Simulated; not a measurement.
Input for (CsGeBr3)4/(CsCaBr3)4 cubic perovskite (001) superlattice on CsGeBr3 (CsGeBr3 and CsCaBr3 held in this type, which need not be the stable form; untilted and non-polar, as the cell's symmetry holds it, where a distortion can lie lower):

Input:
```yaml
crystal:
  lattice:
    - [5.609485498, 0.0, 0.0]
    - [0.0, 5.609485498, 0.0]
    - [0.0, 0.0, 46.033842065]
  atoms:
    - { symbol: Cs, position: [0.0, 0.0, 0.0] }
    - { symbol: Br, position: [0.5, 0.5, 0.0] }
    - { symbol: Ge, position: [0.5, 0.5, 0.0609278] }
    - { symbol: Br, position: [0.5, 0.0, 0.0609278] }
    - { symbol: Br, position: [0.0, 0.5, 0.0609278] }
    - { symbol: Cs, position: [0.0, 0.0, 0.1218557] }
    - { symbol: Br, position: [0.5, 0.5, 0.1218557] }
    - { symbol: Ge, position: [0.5, 0.5, 0.1827835] }
    - { symbol: Br, position: [0.5, 0.0, 0.1827835] }
    - { symbol: Br, position: [0.0, 0.5, 0.1827835] }
    - { symbol: Cs, position: [0.0, 0.0, 0.2437114] }
    - { symbol: Br, position: [0.5, 0.5, 0.2437114] }
    - { symbol: Ge, position: [0.5, 0.5, 0.3046392] }
    - { symbol: Br, position: [0.5, 0.0, 0.3046392] }
    - { symbol: Br, position: [0.0, 0.5, 0.3046392] }
    - { symbol: Cs, position: [0.0, 0.0, 0.3655671] }
    - { symbol: Br, position: [0.5, 0.5, 0.3655671] }
    - { symbol: Ge, position: [0.5, 0.5, 0.4264949] }
    - { symbol: Br, position: [0.5, 0.0, 0.4264949] }
    - { symbol: Br, position: [0.0, 0.5, 0.4264949] }
    - { symbol: Cs, position: [0.0, 0.0, 0.4874228] }
    - { symbol: Br, position: [0.5, 0.5, 0.4874228] }
    - { symbol: Ca, position: [0.5, 0.5, 0.5514949] }
    - { symbol: Br, position: [0.5, 0.0, 0.5514949] }
    - { symbol: Br, position: [0.0, 0.5, 0.5514949] }
    - { symbol: Cs, position: [0.0, 0.0, 0.6155671] }
    - { symbol: Br, position: [0.5, 0.5, 0.6155671] }
    - { symbol: Ca, position: [0.5, 0.5, 0.6796392] }
    - { symbol: Br, position: [0.5, 0.0, 0.6796392] }
    - { symbol: Br, position: [0.0, 0.5, 0.6796392] }
    - { symbol: Cs, position: [0.0, 0.0, 0.7437114] }
    - { symbol: Br, position: [0.5, 0.5, 0.7437114] }
    - { symbol: Ca, position: [0.5, 0.5, 0.8077835] }
    - { symbol: Br, position: [0.5, 0.0, 0.8077835] }
    - { symbol: Br, position: [0.0, 0.5, 0.8077835] }
    - { symbol: Cs, position: [0.0, 0.0, 0.8718557] }
    - { symbol: Br, position: [0.5, 0.5, 0.8718557] }
    - { symbol: Ca, position: [0.5, 0.5, 0.9359278] }
    - { symbol: Br, position: [0.5, 0.0, 0.9359278] }
    - { symbol: Br, position: [0.0, 0.5, 0.9359278] }
basis:
  ecutwfc: 420
  ecutrho_ratio: 4
  xc_grid: 2
kpoints:
  mp_grid: { grid: [4, 4, 1] }
hamiltonian:
  xc: pbe
  dispersion: none
  pseudopotentials: { kind: paw }
scf:
  n_extra_bands: 23
  occupations: { method: fermi_dirac, width: 0.01 }
output:
  forces: true
  stress: true
  eigenstates:
    kpoints:
      - [0, 0, 0]
      - [0, 0, 0.5]
      - [0.5, 0.5, 0]
      - [0.5, 0, 0]
      - [0, 0.5, 0]
    e_range: [-4.0, 6.0]
    localisation: true
relax:
  f_tol: 0.02
  max_steps: 60
  cell: { fix: [a, b, angles], stress_tol: 0.08 }
```

Calculation: PBE (plane waves to 420 eV, PAW). No spin–orbit coupling. Its k-point mesh 4×4×1, Fermi–Dirac width 0.01 eV.

Question: What does the end of the output print (band table and long remarks left out, numbers rounded to eight decimals)?

Answer: 
```
SCF converged after 4 iterations
Free energy (F): -136671.842749 eV
Harris-Foulkes:  -136671.842749 eV  (|F-HF|=2.04e-10)
Internal energy: -136671.842749 eV  (E = F + TS)
E sigma→0 (E₀):  -136671.842749 eV
Fermi energy:    4.412086 eV
--- Per-component energies (eV) ---
  E_band       = -2374.688949
  E_kinetic    = 5890.746252
  E_local      = -26689.317315  (includes V_loc(G=0)·N_el)
  E_nonlocal   = 3829.890708
  E_hartree    = 10470.801901
  E_xc         = -8600.760417
  E_vxc        = -4447.323308  (∫ρ·V_xc dr)
  E_paw        = -105936.644561  (= ΣΔE_a)
  E_vpaw       = -1900.290819  (= ΣTr[D̂ρ^β])
  E_aug_tail   = 0.001360  (compensation charges beyond the density's cutoff)
  E_ewald      = -15636.560677
  E_smearing   = 0.000000  (= −TS)
  E_closure    = 0.000000  (closes the sum)
  Σ components = -136671.842749   (vs F -136671.842749, Δ=0.00e0)
--- Forces (eV/Å), atoms counted from 1 ---
  atom   1  Cs     0.00000000     0.00000000    -0.00221359
  atom   2  Br     0.00000000     0.00000000     0.01211307
  atom   3  Ge     0.00000000     0.00000000    -0.00470790
  atom   4  Br     0.00000000     0.00000000    -0.00040655
  atom   5  Br     0.00000000     0.00000000    -0.00040655
  atom   6  Cs     0.00000000     0.00000000     0.00013842
  atom   7  Br     0.00000000     0.00000000     0.00152753
  atom   8  Ge     0.00000000     0.00000000    -0.00071581
  atom   9  Br     0.00000000     0.00000000    -0.00021007
  atom  10  Br     0.00000000     0.00000000    -0.00021007
  atom  11  Cs    0.00000000     0.00000000     0.00000000
  atom  12  Br     0.00000000     0.00000000     0.00000000
  atom  13  Ge     0.00000000     0.00000000     0.00071581
  atom  14  Br     0.00000000     0.00000000     0.00021007
  atom  15  Br     0.00000000     0.00000000     0.00021007
  atom  16  Cs     0.00000000     0.00000000    -0.00013842
  atom  17  Br     0.00000000     0.00000000    -0.00152753
  atom  18  Ge     0.00000000     0.00000000     0.00470790
  atom  19  Br     0.00000000     0.00000000     0.00040655
  atom  20  Br     0.00000000     0.00000000     0.00040655
  atom  21  Cs     0.00000000     0.00000000     0.00221359
  atom  22  Br     0.00000000     0.00000000    -0.01211307
  atom  23  Ca     0.00000000     0.00000000     0.01083464
  atom  24  Br     0.00000000     0.00000000     0.00087113
  atom  25  Br     0.00000000     0.00000000     0.00087113
  atom  26  Cs     0.00000000     0.00000000     0.00227862
  atom  27  Br     0.00000000     0.00000000    -0.01543208
  atom  28  Ca     0.00000000     0.00000000     0.00458333
  atom  29  Br     0.00000000     0.00000000     0.00034424
  atom  30  Br     0.00000000     0.00000000     0.00034424
  atom  31  Cs     0.00000000     0.00000000     0.00000000
  atom  32  Br     0.00000000    0.00000000     0.00000000
  atom  33  Ca    0.00000000     0.00000000    -0.00458333
  atom  34  Br     0.00000000     0.00000000    -0.00034424
  atom  35  Br     0.00000000     0.00000000    -0.00034424
  atom  36  Cs     0.00000000     0.00000000    -0.00227862
  atom  37  Br     0.00000000     0.00000000     0.01543208
  atom  38  Ca     0.00000000     0.00000000    -0.01083464
  atom  39  Br     0.00000000     0.00000000    -0.00087113
  atom  40  Br     0.00000000     0.00000000    -0.00087113
  max |Σ_I F_I| component: 7.16e-18 eV/Å
--- Stress (GPa, compression-positive) ---
        0.855711       0.000000       0.000000
        0.000000       0.855711       0.000000
        0.000000       0.000000       0.008200
  P = ⅓ Tr σ = 0.5732 GPa (5.732 kbar)
--- Relaxed structure (4 steps of the walk, 4 accepted, 1 SCFs on fresh bases) ---
  F+E_penalty+E_count = -136671.84274913 eV   max|allowed force component| = 1.543e-2 eV/Å   (the final SCF, on the basis selected at the relaxed cell)
  cell:  # Å, volume = 1441.5208 Å³
    - [5.60948550, 0.0, 0.0]
    - [0.0, 5.60948550, 0.0]
    - [0.0, 0.0, 45.81153708]
  atoms:
    - { symbol: Cs, position: [0.0, 0.0, -0.00075856] }
    - { symbol: Br, position: [0.50000000, 0.50000000, -0.00118067] }
    - { symbol: Ge, position: [0.50000000, 0.50000000, 0.06025175] }
    - { symbol: Br, position: [0.50000000, 0.0, 0.05989799] }
    - { symbol: Br, position: [0.0, 0.50000000, 0.05989799] }
    - { symbol: Cs, position: [0.0, 0.0, 0.12138409] }
    - { symbol: Br, position: [0.50000000, 0.50000000, 0.12139897] }
    - { symbol: Ge, position: [0.50000000, 0.50000000, 0.18258336] }
    - { symbol: Br, position: [0.50000000, 0.0, 0.18251530] }
    - { symbol: Br, position: [0.0, 0.50000000, 0.18251530] }
    - { symbol: Cs, position: [0.0, 0.0, 0.24371137] }
    - { symbol: Br, position: [0.50000000, 0.50000000, 0.24371137] }
    - { symbol: Ge, position: [0.50000000, 0.50000000, 0.30483938] }
    - { symbol: Br, position: [0.50000000, 0.0, 0.30490744] }
    - { symbol: Br, position: [0.0, 0.50000000, 0.30490744] }
    - { symbol: Cs, position: [0.0, 0.0, 0.36603865] }
    - { symbol: Br, position: [0.50000000, 0.50000000, 0.36602377] }
    - { symbol: Ge, position: [0.50000000, 0.50000000, 0.42717099] }
    - { symbol: Br, position: [0.50000000, 0.0, 0.42752475] }
    - { symbol: Br, position: [0.0, 0.50000000, 0.42752475] }
    - { symbol: Cs, position: [0.0, 0.0, 0.48818130] }
    - { symbol: Br, position: [0.50000000, 0.50000000, 0.48860341] }
    - { symbol: Ca, position: [0.50000000, 0.50000000, 0.55273439] }
    - { symbol: Br, position: [0.50000000, 0.0, 0.55245661] }
    - { symbol: Br, position: [0.0, 0.50000000, 0.55245661] }
    - { symbol: Cs, position: [0.0, 0.0, 0.61611675] }
    - { symbol: Br, position: [0.50000000, 0.50000000, 0.61636923] }
    - { symbol: Ca, position: [0.50000000, 0.50000000, 0.68003221] }
    - { symbol: Br, position: [0.50000000, 0.0, 0.67998126] }
    - { symbol: Br, position: [0.0, 0.50000000, 0.67998126] }
    - { symbol: Cs, position: [0.0, 0.0, 0.74371137] }
    - { symbol: Br, position: [0.50000000, 0.50000000, 0.74371137] }
    - { symbol: Ca, position: [0.50000000, 0.50000000, 0.80739053] }
    - { symbol: Br, position: [0.50000000, 0.0, 0.80744148] }
    - { symbol: Br, position: [0.0, 0.50000000, 0.80744148] }
    - { symbol: Cs, position: [0.0, 0.0, 0.87130599] }
    - { symbol: Br, position: [0.50000000, 0.50000000, 0.87105351] }
    - { symbol: Ca, position: [0.50000000, 0.50000000, 0.93468835] }
    - { symbol: Br, position: [0.50000000, 0.0, 0.93496613] }
    - { symbol: Br, position: [0.0, 0.50000000, 0.93496613] }
```

Cost: roughly 17 core-minutes.
